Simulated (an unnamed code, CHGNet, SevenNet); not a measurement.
PbI₂ (R-3m, No. 166): properties by level of theory

```
level (code)         equilibrium lattice constant a (Å)  c axis length (Å)
-------------------  ----------------------------------  -----------------
CHGNet 0.3.0                                      4.648                ___
SevenNet-l3i5                                       ___             23.538
LDA (unnamed code)                                      4.465                ___
PBE (unnamed code)                                      4.674             23.527
PBEsol (unnamed code)                                     ___             21.447
PBE-D3(BJ) (unnamed code)                                 ___                ___
```

Q: Complete the blanks.

A: 
- CHGNet 0.3.0, c axis length (Å): 23.791
- SevenNet-l3i5, equilibrium lattice constant a (Å): 4.679
- LDA (unnamed code), c axis length (Å): 20.605
- PBEsol (unnamed code), equilibrium lattice constant a (Å): 4.542
- PBE-D3(BJ) (unnamed code), equilibrium lattice constant a (Å): 4.556
- PBE-D3(BJ) (unnamed code), c axis length (Å): 21.151

Caveats: LDA has no dispersion term either, though it tends to give short spacings of layers, chains or molecules (LDA); for a layered or molecular solid the relaxed cell lies over 5 % above the published volume, where the minimum can be shallow (PBE); the cell comes from a level without a dispersion term, which matters for the spacing of layers, chains or molecules (PBE, PBEsol). The unnamed code's density-functional and Hartree–Fock values are scalar-relativistic unless marked +SOC, with PAW data made under PBE.
